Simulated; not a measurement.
The parent structure is PbClF (space group P4/nmm, No. 129; a = 4.068 Å, c = 7.193 Å). Axes: x, y, z lie along a, b, c of the conventional cell.

The change: uniaxial strain ε_yy = +3.26 %, all other strain components held at zero, atoms relaxed at fixed cell.

Levels (PAW): PBEsol (420 eV, without spin-orbit coupling); PBEsol+SOC (420 eV, with spin-orbit coupling).

The geometry is relaxed with PBEsol.

| Property | Result |
|---|---|
| PBEsol gap character | direct at Z |
| PBEsol band gap | 3.31 eV |
| PBEsol electron mass | 0.32 mₑ along k, 0.52 mₑ across (at Z) |
| PBEsol hole mass | 1.7 mₑ along x, 1.6 mₑ along y, 1.1 mₑ along z (at Z) |

With PBEsol+SOC at the same geometry, the gap character remains direct at Z; the band gap decreases by 0.31 eV to 3.00 eV; the electron mass changes from 0.32 mₑ along k, 0.52 mₑ across (at Z) to 0.34 mₑ along k, 0.62 mₑ across (at Z); the hole mass goes from 1.7 mₑ along x, 1.6 mₑ along y, 1.1 mₑ along z (at Z) to 1.8 mₑ along x, 1.7 mₑ along y, 1.1 mₑ along z (at Z).

Single points use the geometry relaxed with PBEsol. Differences between runs with and without spin-orbit coupling are approximate. With Pb present, leaving out spin-orbit coupling can change the band edges. Effective masses come from finite differences of ±0.01 Å⁻¹. Along k means along the line from Γ to the band edge. Stability against distortions was not tested. Labels are those of the standard path for the cell's own space group.
